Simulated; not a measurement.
Consider MoP (space group P-6m2, No. 187; a = 3.206 Å, c = 3.174 Å).

The other end (x = 1) is ZrP (space group P-6m2, No. 187; a hypothetical phase, not in the database extracts checked): 18.39 Å³/atom, gap zero; this end may not be an ambient phase.

Method: plane-wave PAW DFT at the PBEsol level (unnamed code 420 eV), no spin-orbit coupling.

Modification: a fraction x = 0.25 of the Mo sites is given to Zr, ordered in a cell of 8 atoms (starting symmetry C2) and fully relaxed.

Starting cell:

```
ZrMo3P4
1.0
   -1.64244     2.84479     3.25161
    1.64244     2.84479    -3.25161
   -4.92732    -2.84479    -3.25161
Zr Mo P
1 3 4
Direct
  0.00000   0.00000   0.00000
  0.50000   0.00000   0.50000
  0.25000   0.50000   0.75000
  0.75000   0.50000   0.25000
  0.04167   0.91667   0.62500
  0.54167   0.91667   0.12500
  0.29167   0.41667   0.37500
  0.79167   0.41667   0.87500
```

What happens to the mean first-shell distances, mixing energy and deviation of the volume from the linear?

The mean first-shell distances is Mo–P 2.475 Å (end compound 2.438 Å), Zr–P 2.527 Å (end compound 2.655 Å); the mixing energy amounts to +0.02 eV/atom (to 0.01 eV only: unlike meshes or grids) (against an end that may be hypothetical); the deviation of the volume from the linear (Vegard-type) interpolation comes out as -1.4 %.

Each cell is one ordered arrangement of few atoms, which overstates ordering effects compared with a random alloy. Stability against distortions was not tested. The final runs are not spin-polarised. An odd electron count without spin: MoP and ZrP. ZrP has a high density of states at the Fermi level and may be magnetic at this level.
